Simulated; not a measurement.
## How a calculation on WC (P1, 2 atoms in the cell) responds to its settings

```
WC
1.0
    2.91659     0.00000     0.00000
   -1.45829     2.52584     0.00000
    0.00000     0.00000     2.83944
W C
1 1
Direct
  0.99433   0.99532   0.00464
  0.67234   0.33801   0.49536
```

Base run A: PBE, self-consistent single point.

Its settings: kpoints.mp_grid.grid = 10 10 9; hamiltonian.xc = pbe; hamiltonian.pseudopotentials = {kind: paw} (the program's default PAW files); scf.occupations.method = fermi_dirac; scf.occupations.width = 0.1 eV.

The starting cell comes from a database of computed structures (which also holds hypothetical and non-ambient phases and stackings), without a prior relaxation at this level. Its atoms were displaced at random from the sites of space group no. 187. Spin polarisation is off. The program's pressure includes its estimate of the finite-basis (Pulay) stress.

ΔF is the free energy per atom less that of run A. 

Run A gave: pressure (GPa) 2.80; largest force (eV/Å) 0.600; TS (meV/atom) 3.9.

Runs:
- B: scf.occupations.width = 0.002 eV
- C: scf.occupations.width = 0.01 eV
- D: scf.occupations.width = 0.025 eV
- E: scf.occupations.width = 0.05 eV
- F: scf.occupations.width = 0.15 eV
- G: scf.occupations.width = 0.2 eV
- H: scf.occupations.width = 0.3 eV
- I: scf.occupations.width = 0.5 eV
- J: scf.occupations.width = 0.8 eV

What does run F change against A?

The free energy goes down by 2.7 meV/atom, the pressure moves little (2.80 to 2.84 GPa) and the largest force moves little (0.600 to 0.598 eV/Å).

What does run C change against A?

The free energy goes up by 2.0 meV/atom, the pressure hardly changes (2.80 to 2.79 GPa) and the largest force hardly changes (0.600 to 0.599 eV/Å).

```
run  ΔF (meV/atom)  pressure (GPa)  largest force (eV/Å)  TS (meV/atom)
---  -------------  --------------  --------------------  -------------
A             0.00            2.80                 0.600            3.9
B             1.99            2.79                 0.599            0.0
C             1.95            2.79                 0.599            0.1
D             1.79            2.79                 0.600            0.3
E             1.40            2.79                 0.602            0.9
F             -2.7            2.84                 0.598           10.4
G             -7.1            2.92                 0.596           21.4
H            -22.1            3.23                 0.592           59.2
I            -83.9            4.76                 0.581          216.1
J           -279.8            9.90                 0.554          712.5
```

Keys are those of the program.
